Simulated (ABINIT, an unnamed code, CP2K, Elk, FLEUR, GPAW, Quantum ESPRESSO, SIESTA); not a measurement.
## One structure in several programs: ZrS₂ (P-3m1, 3 atoms in the cell)

Self-consistent single point.

```
ZrS2
1.0
    3.76484     0.00000     0.00000
   -1.88242     3.26045     0.00000
    0.00000     0.00000     6.16130
Zr S
1 2
Direct
  0.00000   0.00000   0.00000
  0.66667   0.33333   0.76209
  0.33333   0.66667   0.23791
```

Shared settings, as the unnamed code writes them: kpoints.mp_grid.grid = 8 8 5; scf.occupations.method = fixed. Potentials and cutoffs stand in the table.

```json
[
 {"code": "CP2K", "model": "LDA (Pade form), GPW, DZVP-MOLOPT-SR-GTH basis, GTH-PADE potentials (GTH_POTENTIALS)", "pressure (GPa)": "-9.40", "largest force (eV/Å)": "0.925", "gap on the mesh (eV)": "0.948", "cutoff": "grid 500 Ry"},
 {"code": "FLEUR", "model": "LDA (Perdew-Zunger), all-electron FLAPW (FLEUR), scalar-relativistic valence", "pressure (GPa)": "–", "largest force (eV/Å)": "0.888", "gap on the mesh (eV)": "0.960", "cutoff": "Kmax 4.5 1/bohr"},
 {"code": "SIESTA", "model": "LDA PW92, numerical atomic orbitals DZP, PseudoDojo LDA standard norm-conserving potentials (rewritten from UPF to PSML)", "pressure (GPa)": "-8.53", "largest force (eV/Å)": "0.686", "gap on the mesh (eV)": "0.797", "cutoff": "grid 300 Ry"},
 {"code": "Quantum ESPRESSO", "model": "LDA (PZ), GBRV 1.5 ultrasoft (LDA) pseudopotentials", "pressure (GPa)": "-8.74", "largest force (eV/Å)": "0.899", "gap on the mesh (eV)": "0.961", "cutoff": "40 Ry"},
 {"code": "Elk", "model": "LDA (PW92), all-electron FP-LAPW, Elk's shipped species files, APW+lo basis with extra local orbitals", "pressure (GPa)": "–", "largest force (eV/Å)": "–", "gap on the mesh (eV)": "0.960", "cutoff": "rgkmax 8"},
 {"code": "ABINIT", "model": "LDA (PW92), PAW (JTH v2.0 LDA PAW)", "pressure (GPa)": "-8.83", "largest force (eV/Å)": "0.915", "gap on the mesh (eV)": "0.958", "cutoff": "42 Ry"},
 {"code": "GPAW", "model": "LDA (Perdew-Wang 92), GPAW PAW datasets LDA (gpaw-data 1.0.1)", "pressure (GPa)": "-9.11", "largest force (eV/Å)": "0.937", "gap on the mesh (eV)": "0.959", "cutoff": "550 eV"},
 {"code": "unnamed code", "model": "LDA (PW92), PAW files made with PBE", "pressure (GPa)": "-8.72", "largest force (eV/Å)": "0.901", "gap on the mesh (eV)": "0.959", "cutoff": "default"}
]
```

A dash marks a value that a program does not give, or that is left out as unsure.

Gaps are read on the mesh.

The spread over the programs that give each value: pressure within 0.87 GPa; largest force within 0.251 eV/Å; gap on the mesh within 0.164 eV.

CP2K and SIESTA use small atom-centred bases, whose incompleteness enters pressures, forces and empty levels differently from a plane-wave cutoff. FLEUR and Elk treat all electrons, but the usual bases taken here (sphere radii, linearisation, local orbitals, empty states) were not tested for convergence, so the values are no reference for the others. The unnamed code's pressure is given at a fixed set of plane waves, as the other plane-wave codes print theirs. The same LDA comes in different parametrisations, which differ slightly. In the gap, SIESTA (by 0.162) lies more than 0.12 eV from the median of the plane-wave programs. In the force vectors, SIESTA (by 0.222) lies more than 0.08 eV/Å from the median of the plane-wave programs.

The starting cell comes from a database of computed structures (which also holds hypothetical and non-ambient phases and stackings), without a prior relaxation at this level. Its lattice was rescaled by a random factor within 2.5 % of one.

Keys are those of the unnamed code.
